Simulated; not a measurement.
Consider this model of amorphous Si14B14C14N28. The frame is taken from the quench, at a set temperature of 300 K (mean kinetic temperature of the stretch 389 K), run with the CHGNet potential and a short-range wall. N atoms were pushed apart under 1.9 Å during the dynamics, to hinder bonds among them. The volume is set by the preparation, not predicted. It is a model cell: composition and starting density were chosen by hand, and all elements were melted together. Levels lie close to the Fermi energy in this frame, and no moments were tried. The stretch lasted under a few ps.

```xyz
70
Lattice="9.4851 0.0000 0.0000 0.0000 9.4851 0.0000 0.0000 0.0000 9.4851" Properties=species:S:1:pos:R:3 pbc="T T T"
Si     4.6447     4.1799     0.3894
Si     8.9098     1.8150     6.0074
Si     2.7568     6.8903     6.5638
Si     1.6053     8.2995     3.5000
Si     4.4334     8.3132     1.7124
Si     5.5505     2.5390     5.2568
Si     1.5048     5.4616     4.0202
Si     5.8771     1.6698     0.0788
Si     1.8674     3.5790     1.3215
Si     1.8695     2.0530     7.8122
Si     8.9362     6.4538     5.6488
Si     6.7998     5.5411     4.4131
Si     5.8674     7.1950     6.7619
Si     8.6533     0.7518     8.6846
B      1.3799     1.9104     3.9759
B      6.5813     0.3591     5.4060
B      2.3563     8.8200     7.7338
B      3.1453     4.2158     8.2479
B      5.9380     6.0667     1.8042
B      2.3492     6.5723     1.4775
B      6.0287     0.9056     2.8863
B      0.3741     7.5215     8.2044
B      8.0045     7.3030     8.2617
B      4.0715     5.4899     5.3464
B      5.2698     6.7603     9.0884
B      5.7669     3.3589     2.4388
B      2.5677     0.5047     5.6033
B      3.5202     3.2309     2.8625
C      3.0584     1.7633     6.3063
C      2.5652     6.3679     9.3418
C      7.2121     1.2048     6.6355
C      2.0544     7.2800     8.2647
C      6.8477     8.3454     4.7555
C      3.0859     0.5620     0.3133
C      0.3090     2.5649     1.0828
C      7.1354     7.1144     5.4975
C      0.0042     4.0535     4.3922
C      4.8317     3.5383     3.7467
C      4.1766     2.4862     6.5080
C      4.4227     3.3164     7.7116
C      3.7445     5.5404     8.9598
C      6.4059     8.0579     3.4437
N      6.4856     6.6027     3.0613
N      6.0033     1.2287     4.2520
N      5.8177     8.9285     2.5562
N      0.1102     2.5704     4.6302
N      6.1773     1.9658     1.8253
N      1.7658     0.5267     4.3534
N      7.0651     1.1190     8.0010
N      1.9793     3.5103     8.7523
N      2.4537     0.5229     8.6880
N      8.8446     8.3688     8.9317
N      5.1640     6.9596     1.0490
N      3.5858     3.2283     1.3449
N      2.7763     7.7864     2.3079
N      9.0801     1.6519     0.6264
N      6.6049     6.8292     8.4194
N      1.9732     5.4185     2.2178
N      0.5936     7.1099     4.4710
N      9.0144     6.6345     7.3891
N      5.9321     4.5791     1.4980
N      0.2618     1.5279     7.5216
N      2.6051     8.7241     6.3431
N      4.2202     0.1884     0.6840
N      8.4378     4.7673     4.8545
N      5.4167     3.1358     8.6522
N      2.5945     5.5841     5.3871
N      4.5211     6.4953     6.2848
N      5.0487     4.6773     4.6539
N      2.1453     2.8920     3.1879
```

Computed with PBE, scalar-relativistic without spin-orbit coupling (plane waves to 420 eV, PAW). Sampling: the zone centre alone; Fermi-Dirac width 0.02 eV; no spin polarisation. One k-point is coarse where levels lie close to the Fermi energy, as here: forces can move by some tenths of an eV/Å on a denser mesh.

What static pressure (without the ions' kinetic part) does the frame have on this sampling and cutoff?

-5.17 GPa

List the forces that the calculation returns.


```tsv
atom	Fx	Fy	Fz
Si1	0.93	0.98	0.89
Si2	-1.37	-0.54	1.58
Si3	1.29	0.99	-0.26
Si4	-1.87	1.76	0.59
Si5	-0.56	0.60	0.25
Si6	-0.25	0.31	-1.61
Si7	-1.41	-1.72	-0.91
Si8	0.30	-1.26	-1.63
Si9	-0.17	0.31	0.65
Si10	0.66	-0.25	0.58
Si11	-2.13	0.66	-0.06
Si12	-1.17	0.41	0.95
Si13	2.58	1.70	2.44
Si14	0.34	-1.66	-0.10
B15	0.41	2.14	0.21
B16	0.23	-1.88	-2.52
B17	1.71	-0.54	2.21
B18	1.57	-0.21	-0.13
B19	0.48	-1.73	2.19
B20	0.48	-0.62	-0.91
B21	-0.52	-0.25	-1.27
B22	1.56	-0.61	0.08
B23	-1.59	-0.37	0.80
B24	0.92	-0.51	-0.10
B25	0.95	-1.22	0.08
B26	0.79	0.75	-1.15
B27	-0.92	-0.57	-1.69
B28	-0.07	-0.93	0.06
C29	-2.02	0.77	1.34
C30	0.60	1.54	2.46
C31	-1.21	0.88	-2.85
C32	-1.40	0.15	-0.37
C33	-1.27	1.50	-0.89
C34	-0.96	-0.14	0.64
C35	-1.42	-1.72	-0.68
C36	2.00	-1.69	-0.29
C37	1.24	-0.35	-0.49
C38	0.53	-1.34	-0.72
C39	2.31	0.72	1.28
C40	-2.92	-0.63	-1.80
C41	-0.81	0.60	-1.06
C42	0.87	-1.94	0.98
N43	-0.35	1.26	-0.84
N44	1.99	-1.54	2.78
N45	0.36	1.00	1.00
N46	1.36	1.51	-1.34
N47	-0.78	1.46	1.67
N48	0.58	-0.97	0.19
N49	1.65	-0.88	2.82
N50	0.08	0.41	-0.36
N51	-1.55	-0.01	-2.96
N52	0.31	0.80	-1.36
N53	-0.07	0.56	-1.98
N54	-0.38	0.25	1.68
N55	0.61	0.20	0.28
N56	1.20	1.85	1.01
N57	-1.19	0.24	-1.29
N58	-1.21	-1.12	0.78
N59	1.65	-1.33	-0.96
N60	0.71	0.54	0.43
N61	0.02	0.74	1.21
N62	-0.76	-0.06	-1.45
N63	-0.17	-0.28	0.36
N64	1.00	0.04	0.12
N65	-1.03	1.36	0.92
N66	-0.46	0.29	0.62
N67	0.45	-0.52	-1.24
N68	-4.23	-0.94	-0.76
N69	1.53	1.83	-0.11
N70	-0.05	-0.76	-0.03
```
(forces in eV/Å)
